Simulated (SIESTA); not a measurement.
A relaxation of the atoms of MoSi₂ (I4mm, 3 atoms in the cell) with SIESTA.

Method of the run: GGA PBE, numerical atomic orbitals DZP, PseudoDojo PBE standard norm-conserving potentials (rewritten from UPF to PSML) (SIESTA 5.4.2).

The change in words: one atom moved by 0.15 angstrom; MD.TypeOfRun: default → FIRE; MD.Steps: default → 40; MD.MaxForceTol: default → 0.1 eV/Ang. Reference geometry:
```
MoSi2
1.0
   -1.59698     1.59698     3.90537
    1.59698    -1.59698     3.90537
    1.59698     1.59698    -3.90537
Si Mo
2 1
Cartesian
  0.00000   0.00000   5.19415
  0.00000   0.00000   2.61660
  0.00000   0.00000   0.00000
```

Reference input (self-consistent single point, DFT, GGA PBE, numerical atomic orbitals DZP, PseudoDojo PBE standard norm-conserving potentials (rewritten from UPF to PSML)): XC.functional = GGA; XC.authors = PBE; potentials = PseudoDojo PBE standard; PAO.BasisSize = DZP; PAO.EnergyShift = 0.01 Ry; MeshCutoff = 400 Ry; kgrid.MonkhorstPack = 7 7 7; OccupationFunction = MP; OccupationMPOrder = 0; ElectronicTemperature = 0.1 eV; MaxSCFIterations = 150; SCF.Mixer.Method = Broyden. This run's input differs from it in these lines:

```diff
@@ -18,3 +18,3 @@
 %block AtomicCoordinatesAndAtomicSpecies
-    -0.000000000    0.000000000    5.194148750  1
+    -0.000000000    0.000000000    5.344146393  1
     -0.000000000    0.000000000    2.616601250  1
@@ -43,2 +43,5 @@
 Diag.ParallelOverK           true
+MD.TypeOfRun                 FIRE
+MD.Steps                     40
+MD.MaxForceTol               0.1 eV/Ang
 WriteForces                  true
```

Log, with long lists cut:

```
        iscf     Eharris(eV)        E_KS(eV)     FreeEng(eV)     dDmax    Ef(eV) dHmax(eV)
   scf:    1    -2102.608027    -2134.807221    -2134.813955  0.838078 -2.948738 14.976774
   scf:    2    -2143.927682    -2142.770705    -2142.772030  0.382873 -4.150197  0.676612
   scf:    3    -2142.905092    -2142.851899    -2142.853400  0.073823 -4.188895  0.678405
   scf:    4    -2142.905245    -2142.884002    -2142.885888  0.096421 -4.301942  0.098302
   scf:    5    -2142.886961    -2142.885882    -2142.887716  0.024259 -4.321743  0.104331
   scf:    6    -2142.886131    -2142.886195    -2142.887984  0.006394 -4.338348  0.037412
   scf:    7    -2142.886196    -2142.886221    -2142.888028  0.001111 -4.335054  0.009419
   scf:    8    -2142.886232    -2142.886228    -2142.888032  0.000223 -4.336194  0.001378
   scf:    9    -2142.886226    -2142.886227    -2142.888032  0.000094 -4.336345  0.000783
SCF Convergence by DM+H criterion
max |DM_out - DM_in|         :     0.0000935433
max |H_out - H_in|      (eV) :     0.0007829957
SCF cycle converged after 9 iterations

Using DM_out to compute the final energy and forces

siesta: E_KS(eV) =            -2142.8862

siesta: E_KS - E_eggbox =     -2142.8862

siesta: Atomic forces (eV/Ang):
     1   -0.000225   -0.000225   -2.076754
     2    0.000122    0.000122    0.933715
     3   -0.000150   -0.000150    1.143964
   Tot   -0.000253   -0.000253    0.000925
   Max    2.076754
   Res    0.849404    sqrt( Sum f_i^2 / 3N )
   Max    2.076754    constrained

Stress tensor Voigt[x,y,z,yz,xz,xy] (kbar):      -48.23      -48.23      -78.12        0.06        0.06        0.02
(Free)E + p*V (eV/cell)    -2141.4411
Target enthalpy (eV/cell)    -2142.8880
FIRE: No of elements:      9

   [... lines left out ...]
outcell: Cell volume (Ang**3)        :     39.8400
        iscf     Eharris(eV)        E_KS(eV)     FreeEng(eV)     dDmax    Ef(eV) dHmax(eV)
siesta: FreeEng =     -2143.040055
   [... lines left out ...]
siesta:    -0.030461   -0.000017    0.000041
siesta:    -0.000017   -0.030461    0.000041
siesta:     0.000041    0.000041   -0.041930

siesta: Cell volume =         39.839967 Ang**3

siesta: Pressure (static):
siesta:                Solid            Molecule  Units
siesta:           0.00037340          0.00039496  Ry/Bohr**3
siesta:           0.03428427          0.03626371  eV/Ang**3
siesta:          54.92945568         58.10087398  kBar
```

The run converged. 

Summary of the result:
```
Item                                          Value
------------------------------------  -------------
Free energy E − TS                    -2143.0401 eV
Fermi level (on the code's own zero)       -4.23 eV
Pressure                                   5.49 GPa
Largest force (vector length)            0.067 eV/Å
Relaxation steps                                 15
```

The starting cell has typed, rounded lattice constants, without a prior relaxation at this level. Its lattice was rescaled by up to half a per cent. For this run, on top of that: one atom moved by 0.15 angstrom. Spin polarisation is off. Values carry the incompleteness of an atom-centred basis.

Cost on one core of a shared machine: roughly 9 min.
